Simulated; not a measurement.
The parent structure is PtGe (space group Pnma, No. 62; a = 5.8187 Å, b = 3.7571 Å, c = 6.1752 Å). Axes: x, y, z lie along a, b, c of the conventional cell.

The values are results of PBE (plane waves to 420 eV, PAW, no spin-orbit coupling), not measurements.

Strains are applied to the cell and any free atomic positions relax; under biaxial strain the out-of-plane vector relaxes too.

One change was made to it. Results:

The pressure (mean of the normal stresses, compression positive) goes from zero to 7.0 GPa; the volume per atom drops by 0.61 Å³, from 16.87 Å³ to 16.26 Å³; the band gap stays zero.

Task: Name the change that was made.
A) strain tensor (xx, yy, zz, yz, xz, xy) = (+0.89, +0.52, −2.00, +0.37, −0.21, −1.08) %
B) biaxial strain −4.77 %, plane normal [001], relaxed out of plane
C) biaxial strain −0.61 %, plane normal [001], relaxed out of plane

Result: B, biaxial strain −4.77 %, plane normal [001], relaxed out of plane. For comparison, the pressure in the other runs: biaxial strain −0.61 %, plane normal [001], relaxed out of plane gives 0.8 GPa; strain tensor (xx, yy, zz, yz, xz, xy) = (+0.89, +0.52, −2.00, +0.37, −0.21, −1.08) % gives 0.9 GPa.

Without a gap, meshes like the base's 8×12×8 leave anisotropic stresses uncertain by several tenths of a GPa, and small strain energies with them. No phonon test of stability was made. The final runs are not spin-polarised.

The program is a first-principles code.
